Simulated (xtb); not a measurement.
xtb 6.7.1, GFN2-xTB: Li(HMDS) anion ([Li][N]([Si](C)(C)C)[Si](C)(C)C), charge -1, multiplicity 2, 28 atoms. The geometry is a generated start, not checked to be a minimum at this level.

| Item | Result |
|---|---|
| method | GFN2-xTB |
| --acc | 1 (default) |
| --etemp (K) | 300 (default) |
| detailed input (--input) | none: ANC optimiser, Lindh (1995) Hessian, microcycle=20, maxdispl=1.0, hlow=0.01 (default) |
| basis functions | 70 |
| valence electrons | 57 |

```xyz
28

Li     1.4792    -0.8894    -2.0101
N      0.5471    -0.2721    -0.6147
Si     1.2280     0.7167     0.6010
C      3.1068     0.3989     0.4456
C      0.9209     2.5801     0.3000
C      0.6603     0.3307     2.3799
Si    -1.0812    -0.7702    -0.7210
C     -1.5969    -2.1117     0.5375
C     -2.3834     0.6219    -0.6596
C     -1.1229    -1.5808    -2.4583
H      3.4645     0.7045    -0.5372
H      3.6763     0.9456     1.1886
H      3.3251    -0.6579     0.5722
H      1.3109     2.8936    -0.6640
H     -0.1424     2.7902     0.3062
H      1.3855     3.1986     1.0617
H     -0.3924     0.5673     2.4927
H      1.2108     0.9024     3.1203
H      0.7860    -0.7217     2.6082
H     -2.4984    -2.6334     0.2329
H     -0.8093    -2.8491     0.6575
H     -1.7825    -1.6726     1.5114
H     -2.3466     1.1178     0.3044
H     -2.1875     1.3707    -1.4197
H     -3.3933     0.2532    -0.8031
H     -2.0987    -1.9770    -2.7111
H     -0.4098    -2.4068    -2.5002
H     -0.8561    -0.8495    -3.2210
```

Charge -1 and multiplicity 2 are set for this test and not shown to be the ground state. GFN-xTB has no spin term: --uhf 1 sets the occupations alone.

The structure is relaxed from this start with --opt LEVEL for the levels crude, sloppy, loose, lax, normal, tight, vtight, extreme, once each. Up to the end of the extreme run atoms move by at most 1.3 Å along an axis.

### Question
What is the loosest level that ends within 5 meV of the extreme run, and how many cycles does it take?

### Answer
normal: 58 cycles against 83, ending 0.25 meV above.

```json
[
 {"level": "crude", "cycles": "4", "energy above the extreme run (meV)": "140", "gradient norm (eV/Å)": "0.34"},
 {"level": "sloppy", "cycles": "10", "energy above the extreme run (meV)": "110", "gradient norm (eV/Å)": "0.11"},
 {"level": "loose", "cycles": "26", "energy above the extreme run (meV)": "14", "gradient norm (eV/Å)": "0.079"},
 {"level": "lax", "cycles": "29", "energy above the extreme run (meV)": "11", "gradient norm (eV/Å)": "0.063"},
 {"level": "normal", "cycles": "58", "energy above the extreme run (meV)": "0.25", "gradient norm (eV/Å)": "0.031"},
 {"level": "tight", "cycles": "63", "energy above the extreme run (meV)": "0.11", "gradient norm (eV/Å)": "0.013"},
 {"level": "vtight", "cycles": "77", "energy above the extreme run (meV)": "under 0.01", "gradient norm (eV/Å)": "0.0058"},
 {"level": "extreme", "cycles": "83", "energy above the extreme run (meV)": "—", "gradient norm (eV/Å)": "0.0022"}
]
```
